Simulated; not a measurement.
Start of a relaxation of (CaTe)6/(BaSe)6 rock salt (001) superlattice on BaSe:

```yaml
crystal:
  lattice:
    - [4.70745, 0.00000, 0.00000]
    - [0.00000, 4.70745, 0.00000]
    - [0.00000, 0.00000, 38.57001]
  atoms:
    - { symbol: Ca, position: [0.00000, 0.00000, 0.00000] }
    - { symbol: Te, position: [0.50000, 0.50000, 0.00000] }
    - { symbol: Ca, position: [0.50000, 0.50000, 0.08036] }
    - { symbol: Te, position: [0.00000, 0.00000, 0.08036] }
    - { symbol: Ca, position: [0.00000, 0.00000, 0.16073] }
    - { symbol: Te, position: [0.50000, 0.50000, 0.16073] }
    - { symbol: Ca, position: [0.50000, 0.50000, 0.24109] }
    - { symbol: Te, position: [0.00000, 0.00000, 0.24109] }
    - { symbol: Ca, position: [0.00000, 0.00000, 0.32146] }
    - { symbol: Te, position: [0.50000, 0.50000, 0.32146] }
    - { symbol: Ca, position: [0.50000, 0.50000, 0.40182] }
    - { symbol: Te, position: [0.00000, 0.00000, 0.40182] }
    - { symbol: Ba, position: [0.00000, 0.00000, 0.48515] }
    - { symbol: Se, position: [0.50000, 0.50000, 0.48515] }
    - { symbol: Ba, position: [0.50000, 0.50000, 0.57146] }
    - { symbol: Se, position: [0.00000, 0.00000, 0.57146] }
    - { symbol: Ba, position: [0.00000, 0.00000, 0.65776] }
    - { symbol: Se, position: [0.50000, 0.50000, 0.65776] }
    - { symbol: Ba, position: [0.50000, 0.50000, 0.74406] }
    - { symbol: Se, position: [0.00000, 0.00000, 0.74406] }
    - { symbol: Ba, position: [0.00000, 0.00000, 0.83036] }
    - { symbol: Se, position: [0.50000, 0.50000, 0.83036] }
    - { symbol: Ba, position: [0.50000, 0.50000, 0.91667] }
    - { symbol: Se, position: [0.00000, 0.00000, 0.91667] }
```

The numbers are results of PBE (plane waves to 420 eV, PAW), not measurements. Spin–orbit coupling is left out. Its k-point mesh 5×5×1, Fermi–Dirac width 0.01 eV.

Held fixed: cell quantities a, b, angles; free forces relaxed under 0.02 eV/Å.

Question: What does it relax into, and how much energy is released?

Answer: The energy falls by 0.171 eV, and the end has space group P4/nmm, which the start had and the run cannot lower.

```yaml
crystal:
  lattice:
    - [4.70745, 0.00000, 0.00000]
    - [0.00000, 4.70745, 0.00000]
    - [0.00000, 0.00000, 38.90937]
  atoms:
    - { symbol: Ca, position: [0.00000, 0.00000, 0.99631] }
    - { symbol: Te, position: [0.50000, 0.50000, 0.00000] }
    - { symbol: Ca, position: [0.50000, 0.50000, 0.08027] }
    - { symbol: Te, position: [0.00000, 0.00000, 0.07857] }
    - { symbol: Ca, position: [0.00000, 0.00000, 0.15987] }
    - { symbol: Te, position: [0.50000, 0.50000, 0.16083] }
    - { symbol: Ca, position: [0.50000, 0.50000, 0.24195] }
    - { symbol: Te, position: [0.00000, 0.00000, 0.24099] }
    - { symbol: Ca, position: [0.00000, 0.00000, 0.32155] }
    - { symbol: Te, position: [0.50000, 0.50000, 0.32325] }
    - { symbol: Ca, position: [0.50000, 0.50000, 0.40551] }
    - { symbol: Te, position: [0.00000, 0.00000, 0.40182] }
    - { symbol: Ba, position: [0.00000, 0.00000, 0.48810] }
    - { symbol: Se, position: [0.50000, 0.50000, 0.48540] }
    - { symbol: Ba, position: [0.50000, 0.50000, 0.57221] }
    - { symbol: Se, position: [0.00000, 0.00000, 0.57314] }
    - { symbol: Ba, position: [0.00000, 0.00000, 0.65829] }
    - { symbol: Se, position: [0.50000, 0.50000, 0.65790] }
    - { symbol: Ba, position: [0.50000, 0.50000, 0.74353] }
    - { symbol: Se, position: [0.00000, 0.00000, 0.74392] }
    - { symbol: Ba, position: [0.00000, 0.00000, 0.82961] }
    - { symbol: Se, position: [0.50000, 0.50000, 0.82868] }
    - { symbol: Ba, position: [0.50000, 0.50000, 0.91372] }
    - { symbol: Se, position: [0.00000, 0.00000, 0.91642] }
```
